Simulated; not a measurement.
The cell holds a mirror twin boundary on (110) of AlNi in an orthorhombic (Cmmm) structure, a distorted form of the usual cubic B2 phase. It was relaxed with the in-plane lattice held, which leaves in-plane stresses of 4.0 and −3.3 GPa (compression positive). The two halves differ by only a slight shear, so the cell is close to a single strained B2 crystal. The boundary is one mirror-built cell; no search for the lowest one was made.

This input was run with an electronic-structure code.

Input:
```yaml
crystal:
  lattice:
    - [2.75199736, 0.0, 0.0]
    - [0.0, 3.09943, 0.0]
    - [0.0, 0.0, 39.812158725]
  atoms:
    - { symbol: Al, position: [0.0251022381, 0.0, 0.0259558945] }
    - { symbol: Ni, position: [0.5251764253, 0.5, 0.0616702009] }
    - { symbol: Al, position: [0.0252446974, 0.0, 0.0973844716] }
    - { symbol: Ni, position: [0.5253504418, 0.5, 0.1330988897] }
    - { symbol: Al, position: [0.0184263537, 0.0, 0.168813099] }
    - { symbol: Ni, position: [0.5186218233, 0.5, 0.2045273794] }
    - { symbol: Al, position: [0.025875083, 0.0, 0.240241614] }
    - { symbol: Ni, position: [0.5260705526, 0.5, 0.2759558945] }
    - { symbol: Al, position: [0.0333238123, 0.0, 0.3116701291] }
    - { symbol: Ni, position: [0.5335192819, 0.5, 0.3473844095] }
    - { symbol: Al, position: [0.0266569613, 0.0, 0.3830987357] }
    - { symbol: Ni, position: [0.5267906634, 0.5, 0.4188128992] }
    - { symbol: Al, position: [0.0268964078, 0.0, 0.4545273173] }
    - { symbol: Ni, position: [0.5269646799, 0.5, 0.490241588] }
    - { symbol: Al, position: [0.0270388671, 0.0, 0.5259558945] }
    - { symbol: Ni, position: [0.5269646799, 0.5, 0.5616702009] }
    - { symbol: Al, position: [0.0268964078, 0.0, 0.5973844716] }
    - { symbol: Ni, position: [0.5267906634, 0.5, 0.6330988897] }
    - { symbol: Al, position: [0.0266569613, 0.0, 0.6688130532] }
    - { symbol: Ni, position: [0.5335192819, 0.5, 0.7045273794] }
    - { symbol: Al, position: [0.0333238123, 0.0, 0.7402416598] }
    - { symbol: Ni, position: [0.5260705526, 0.5, 0.7759558945] }
    - { symbol: Al, position: [0.025875083, 0.0, 0.8116701749] }
    - { symbol: Ni, position: [0.5186218233, 0.5, 0.8473844095] }
    - { symbol: Al, position: [0.0184263537, 0.0, 0.8830986899] }
    - { symbol: Ni, position: [0.5253504418, 0.5, 0.9188128992] }
    - { symbol: Al, position: [0.0252446974, 0.0, 0.9545273173] }
    - { symbol: Ni, position: [0.5251764253, 0.5, 0.990241588] }
kpoints:
  mp_grid: { grid: [18, 16, 1] }
hamiltonian:
  xc: pbe
  pseudopotentials: { kind: paw }
scf:
  occupations: { method: fermi_dirac, width: 0.05 }
output:
  forces: true
  stress: true
  transmission:
    leads:
      - [6, 8]
      - [22, 24]
    e_range: [-0.2, 0.201]
    de: 0.05
    kmesh: [34, 30]
```

Level of theory: PBE (plane waves, PAW).

Problem. What does the run print in its summary of this result?

Solution. 
```
--- Transmission ---
  basis      : 75 plane waves across, 37 finite elements along
  points     : 288, standing for a mesh of 34 x 30
  energies   : 9 from -0.200000 to 0.200000 eV about the Fermi level, 0.050000 eV apart; the leads are filled to 0.000000 eV, and channels, transmission and decay are at 0.000000 eV
  crystal 0  : Al1Ni1, at the sites [6, 8], period 2.8437 Å, over 8.53 Å; its Hamiltonian steps by up to 0.1 meV
    offset         : up to 0.0000 Å between an atom of the period and one for which it stands
    channels       : 1.055882e0 a spin
    conductance    : none, the energies end too early or step too widely for 300 K: set another output.transmission.e_range or a lower de, or, where they end at an eighth of basis.ecutwfc, a higher one
    slowest decay  : 0.0333 /Å at (0.0294, 0.3000)
  crystal 1  : Ni1Al1, at the sites [22, 24], period 2.8437 Å, over 8.53 Å; its Hamiltonian steps by up to 0.1 meV
    offset         : up to 0.0000 Å between an atom of the period and one for which it stands
    channels       : 1.055882e0 a spin
    conductance    : none, the energies end too early or step too widely for 300 K: set another output.transmission.e_range or a lower de, or, where they end at an eighth of basis.ecutwfc, a higher one
    slowest decay  : 0.0333 /Å at (0.0294, 0.3000)
  junction   : crystal 0 to crystal 1, 11.69 to 30.19 Å
    transmission   : 1.051546e0 a spin
    conductance    : none, the energies end too early or step too widely for 300 K: set another output.transmission.e_range or a lower de, or, where they end at an eighth of basis.ecutwfc, a higher one
```
